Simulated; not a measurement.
Start from PbTiO3 (space group P4mm, No. 99).

```yaml
crystal:
  lattice:
    - [3.84192, 0.00000, 0.00000]
    - [0.00000, 3.84192, 0.00000]
    - [0.00000, 0.00000, 4.48707]
  atoms:
    - { symbol: Ti, position: [0.50000, 0.50000, 0.47506] }
    - { symbol: Pb, position: [0.00000, 0.00000, 0.02361] }
    - { symbol: O, position: [0.50000, 0.50000, 0.86311] }
    - { symbol: O, position: [0.50000, 0.00000, 0.37211] }
    - { symbol: O, position: [0.00000, 0.50000, 0.37211] }
```

Cartesian axes are those of the cell as printed.

Method: r2SCAN, PAW, cutoff 500 eV, without spin-orbit coupling.

For the base:

```
Property                   Value
---------------  ---------------
Gap character    indirect, X → Z
Volume per atom         13.25 Å³
```

Now apply this change: uniaxial stress, 5 GPa tension along z, with the cell and atoms free to relax against it.

Problem. Estimate the effect on the energy relative to the base, gap character and volume per atom.

Solution. The energy rises by 28 meV/atom; the gap character stays indirect, X → Z; the volume per atom grows by 1.31 Å³, from 13.25 Å³ to 14.56 Å³.

With Pb present, leaving out spin-orbit coupling can change the band edges. Load acts through the strain it causes; cell and atoms are relaxed under it. Stability under load was not tested beyond the relaxation. All final runs are without spin polarisation. Under uniaxial stress, 5 GPa tension along z the cell changed shape so far that it is another structure.
